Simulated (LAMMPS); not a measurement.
Pressure dependence of SiC (zinc blende) at 3770 K, from the melt.

Method: classical MD, pair style gw, file SiC.gw; code LAMMPS.

| P (GPa) | state | volume | coordination number of C by Si | self-diffusion coefficient of C (not corrected for cell size) |
|---|---|---|---|---|
| 0 | liquid | 12.59 ± 0.03 Å³/atom | 3.46 (counted to 2.42 Å) | (5.4 ± 0.2) × 10^-5 cm²/s |
| 2 | liquid | 11.83 ± 0.02 Å³/atom | 3.61 (counted to 2.46 Å) | (5.7 ± 0.4) × 10^-5 cm²/s |
| 5 | liquid | 11.17 ± 0.01 Å³/atom | 3.68 (counted to 2.42 Å) | (5.8 ± 0.2) × 10^-5 cm²/s |

Caution: at ambient pressure real SiC sublimes or decomposes before or as it melts, so this liquid is the model's.

Caution (rows 2; 5): a run this short can hold a crystal over, or a liquid under, the potential's own melting point, which these runs don't give.

Estimate the isothermal bulk modulus at zero pressure. A parabola P(ln V) through the three points gives −dP/d ln V = 21 GPa at zero pressure. This is rough: the volume fluctuations of the run at 0 GPa give 36 ± 5 GPa, and three points this far apart fix the slope at the end of the range poorly.

States go by the mean squared displacement: a species diffuses where it passes 1.5 Å², still rises and gives D over 1e-6 cm²/s; a crystal has left its structure where atoms lie 0.35 Å off their sites on average or a cubic box changes its shape by 3 %, or the axial ratios of another lie 8 % off the starting cell's, which the potential's own relaxation can also do.

Errors of D are the spread over four groups of atoms in one short run; a floor of about 5 %, a picked value, is safer.

Errors shown are sampling errors alone.
